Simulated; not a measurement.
Consider Be$_{2}$C (space group Fm-3m, No. 225; a = 4.328 Å). Axes: x, y, z lie along the cube axes.

Level of theory: PBE, no spin-orbit coupling.

A first run, uniaxial strain ε_yy = −2.43 %, gives secant values C11 ≈ 600 GPa and C12 ≈ 23 GPa from its stress. A second run applies biaxial strain −2.79 %, plane normal [001], relaxed out of plane.

Task: What does linear elasticity predict for −ε⊥/ε∥ in the second run, and what does the run give?

Result: Linear elasticity: 2 C12/C11 = 0.08. The run gives 0.07; any difference comes from nonlinear terms at these strains and numerical noise.

No phonon test of stability was made.
